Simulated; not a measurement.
**LaNbO4 (I4₁/a, No. 88, 12 atoms in the cell; start COD 1536266; the formula has other measured phases)**

These are r²SCAN (plane waves, PAW) values and carry that method's errors.

Numerical settings: plane-wave cutoff 560 eV, 10×10×10 k mesh, Fermi–Dirac smearing 0.01 eV, no spin polarisation, scalar-relativistic PAW data made under PBE.

Cell (relaxed at this level):

```yaml
crystal:
  lattice:
    - [-2.70294, 2.70294, 5.81300]
    - [2.70294, -2.70294, 5.81300]
    - [2.70294, 2.70294, -5.81300]
  atoms:
    - { symbol: La, position: [0.25000, 0.75000, 0.50000] }
    - { symbol: La, position: [0.50000, 0.50000, 0.00000] }
    - { symbol: Nb, position: [0.75000, 0.25000, 0.50000] }
    - { symbol: Nb, position: [0.00000, 0.00000, 0.00000] }
    - { symbol: O, position: [0.15740, 0.75316, 0.08242] }
    - { symbol: O, position: [0.82498, 0.40740, 0.90424] }
    - { symbol: O, position: [0.67074, 0.07498, 0.91758] }
    - { symbol: O, position: [0.50316, 0.92074, 0.09576] }
    - { symbol: O, position: [0.59260, 0.49684, 0.41758] }
    - { symbol: O, position: [0.92502, 0.84260, 0.59576] }
    - { symbol: O, position: [0.07926, 0.17502, 0.58242] }
    - { symbol: O, position: [0.24684, 0.32926, 0.40424] }
```

band gap: 4.67 eV (on the SCF k mesh)
direct gap at Γ: 4.99 eV
bulk modulus B0: 117 GPa

Note: the relaxation could not lower the start's symmetry, so the cell can be a saddle point above a distorted one; the bulk modulus is −V dP/dV from two relaxed cells at ±2 % in volume.

Spin–orbit coupling is not included.

Computed values are for the static lattice.

Cost on a shared machine: very roughly 19 core-minutes.

The program is a quantum-chemistry and plane-wave code.
